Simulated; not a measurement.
Effect of biaxial strain −0.63 %, plane normal [001], relaxed out of plane on Ni

Start from Ni in the hcp (Mg type) structure (space group P6_3/mmc, No. 194; a = 2.454 Å, c = 4.044 Å; ferromagnetic; relaxed with 0.1 eV smearing). Axes: x lies along a and z along c of the hexagonal cell.

The change: compressive biaxial strain of 0.63 % in the plane normal to [001], as in epitaxy on a mismatched substrate; the out-of-plane cell vector and the atoms relax.

All numbers come from r2SCAN, spin-orbit coupling left out. k-mesh 27×27×14 (Γ-centred); smearing 0.1 eV (Fermi–Dirac).

| quantity | base | changed | shift |
|---|---|---|---|
| volume per atom | 10.54 Å³ | 10.46 Å³ | -0.08 Å³ |
| space group | P6_3/mmc (No. 194) | P6_3/mmc (No. 194) | – |
| pressure (mean of the normal stresses, compression positive) | 0.0 GPa | 1.9 GPa | +1.9 GPa |
| band gap | zero | zero | – |
| magnetic state | ferromagnetic | ferromagnetic | – |
| out-of-plane strain | – | +0.46 % | – |
| mean in-plane stress (compression positive) | – | +2.8 GPa | – |

Cost of the whole job for the changed cell (relaxation, final SCF and bands): very roughly 4 core-minutes.

The magnetic state is the one reached from the starting moments; the real material's order can differ, and small cells can't hold many antiferromagnetic ones. Whether these cells are dynamically stable was not tested. This is not the structure that Ni has at room temperature and ambient pressure.
